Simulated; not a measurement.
# O on the 1x1 (101) surface of anatase TiO2 (cut with top plane O), one in a 2x1 cell, started at the site 'top O'

Calculation: PBE (plane waves to 420 eV, PAW).

Slab: 37 atoms, 9.4 Å thick at the start under the adsorbate (thin: gaps and levels are the slab's own); k 3x4x1, smearing 0.01 eV, dipole-corrected; 14 atoms held, the rest relaxed; no symmetry held; spin-polarised, no spin-orbit, no U, no dispersion correction. The starting moment vanished. At the end it is bonded to O + Ti. In PBE it is, or lies within 0.03 eV of, the lowest of the starts that converged.

The energy of the end state, in which the adsorbate paired with a surface O atom, against ½ O2(g) is 0.92 eV. The gap of the slab on its k-mesh is 1.66 eV. The highest filled level below the top vacuum level is 7.08 eV, the change of the step from the bottom to the top vacuum level, against the clean slab is 0.53 eV and the energy released by relaxation is 1.75 eV. The height of the binding atom over the mean of the host atoms within 0.3 Å of the top one is 0.512 Å and the magnetic moment of the cell is 0.00 μB. The largest move of a host atom comes out as 0.66 Å, the note is in the relaxation the adsorbate left its starting site by 0.7 Å and the cost comes out as very roughly 100 core-minutes.

A negative adsorption energy means that the adsorbate is more stable on the surface than in its reference.
